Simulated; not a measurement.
Step 1 of the relaxation of Hf on the Si site in silicon, charge 0: positions (Å) and forces (eV/Å). Computed with PBE, PAW (plane waves to 420 eV). 2×2×2 shifted k-points, no spin polarisation. The relaxation began from host sites, with small random moves.

```
64
Lattice="10.9400 0.0000 0.0000 0.0000 10.9400 0.0000 0.0000 0.0000 10.9400" Properties=species:S:1:pos:R:3:forces:R:3 pbc="T T T"
Hf     0.0433     0.0382     0.0165   -1.6902   -2.2211   -1.3638
Si    -0.0302     2.7857     2.7241    0.3221   -0.4892    0.2933
Si     1.3217     1.3675     1.3287    3.2991    3.2408    3.4362
Si     1.3720     4.1074     4.1085   -0.0499   -0.0001   -0.1145
Si     2.7830    -0.0128     2.7014   -0.7978    0.2428    0.3706
Si     2.7030     2.7522    -0.0477    0.4426   -0.1890    0.4843
Si     4.0963     1.3609     4.1030    0.1381    0.0803   -0.0936
Si     4.1093     4.1079     1.3652   -0.2842   -0.1403   -0.1566
Si    -0.0026     0.0083     5.4677    0.0484   -0.0357    0.0292
Si     0.0524     2.7590     8.1882   -0.6863   -0.1569    0.1656
Si     1.3695     1.3637     6.8454    0.1693   -0.0990   -0.1472
Si     1.3646     4.1110     9.5720   -0.0744    0.3040   -0.1299
Si     2.7886     0.0153     8.1829   -0.4523   -0.1399    0.0342
Si     2.7275     2.7312     5.4668    0.0173   -0.0409    0.0257
Si     4.1016     1.3606     9.5668    0.1040    0.1827    0.1538
Si     4.1055     4.1003     6.8293   -0.0434    0.0125    0.0982
Si     0.0015     5.4786     0.0020    0.0183   -0.0878    0.0180
Si    -0.0254     8.1773     2.6883    0.3414    0.0298    0.7891
Si     1.3711     6.8316     1.3733    0.2121    0.1629   -0.3878
Si     1.3645     9.5652     4.1068   -0.0357    0.0350   -0.4572
Si     2.7314     5.4763     2.7297    0.0558   -0.1402    0.0796
Si     2.7923     8.1999    -0.0171   -0.5048   -0.0205    0.3571
Si     4.1035     6.8371     4.0936   -0.0666    0.0060    0.1120
Si     4.1077     9.5763     1.3738    0.3251   -0.2759   -0.2433
Si     0.0036     5.4619     5.4687   -0.0114    0.1740    0.0320
Si    -0.0188     8.1765     8.2544    0.3833    0.3548   -0.6963
Si     1.3762     6.8390     6.8357   -0.2079   -0.0108    0.1174
Si     1.4237     9.5592     9.5563    1.3601   -1.3883   -1.4842
Si     2.7347     5.4686     8.2139    0.0785    0.0743   -0.1380
Si     2.7385     8.2130     5.4677    0.0098   -0.0567    0.0685
Si     4.1057     6.8458     9.5740    0.3205   -0.3273   -0.1413
Si     4.1066     9.5773     6.8439    0.2157   -0.0558   -0.3181
Si     5.4696    -0.0089    -0.0013    0.0353    0.1663    0.0430
Si     5.4671     2.7383     2.7271   -0.0044   -0.0171    0.1769
Si     6.8312     1.3736     1.3693    0.1996   -0.3107    0.0898
Si     6.8462     4.1045     4.1036   -0.1127   -0.0257   -0.0789
Si     8.1859    -0.0504     2.7613    0.0371    0.6164   -0.1776
Si     8.2517     2.7061     0.0242   -0.9263    0.6766   -0.0336
Si     9.5653     1.3643     4.0981   -0.0183    0.0424   -0.1325
Si     9.5761     4.1051     1.3597   -0.1494    0.3355   -0.0133
Si     5.4749     0.0008     5.4625   -0.0089   -0.0304    0.0914
Si     5.4682     2.7366     8.2137    0.0057   -0.0246   -0.0987
Si     6.8335     1.3747     6.8411    0.1486   -0.2120    0.0601
Si     6.8317     4.1065     9.5670    0.2305   -0.1906    0.3840
Si     8.2006    -0.0595     8.2114   -0.0108    0.8170   -0.0647
Si     8.2108     2.7410     5.4666   -0.0434   -0.1599    0.0772
Si     9.5440     1.4092     9.6049   -1.0905    1.0459   -2.3965
Si     9.5736     4.1038     6.8287    0.1049    0.0002    0.0991
Si     5.4705     5.4651     0.0075    0.0007    0.0827   -0.1606
Si     5.4686     8.1962     2.7365    0.0731    0.1458    0.0027
Si     6.8286     6.8365     1.3675    0.1648    0.0221   -0.1459
Si     6.8429     9.5662     4.1060   -0.3345   -0.1665    0.1943
Si     8.2093     5.4738     2.7420   -0.0785   -0.0329   -0.1718
Si     8.1799     8.2104    -0.0542    0.2700   -0.2492    0.7530
Si     9.5674     6.8301     4.1029    0.2221   -0.0272    0.0082
Si     9.5546     9.5449     1.4177   -1.4627   -1.0833    0.5124
Si     5.4687     5.4689     5.4612    0.0000   -0.0076    0.0115
Si     5.4761     8.2103     8.2010   -0.0664   -0.0907    0.0158
Si     6.8319     6.8344     6.8312    0.0609    0.0530   -0.0278
Si     6.8341     9.5647     9.5755   -0.2754    0.1042   -0.1468
Si     8.1969     5.4684     8.2014    0.1034   -0.0225   -0.0294
Si     8.2095     8.2035     5.4623   -0.0539   -0.0535    0.0923
Si     9.5736     6.8287     9.5739   -0.2767   -0.1660    0.1182
Si     9.5672     9.5715     6.8303    0.2995   -0.2621    0.1559
```

The cell's energy here lies 1.67 eV above the relaxed end, reached after 4 steps.
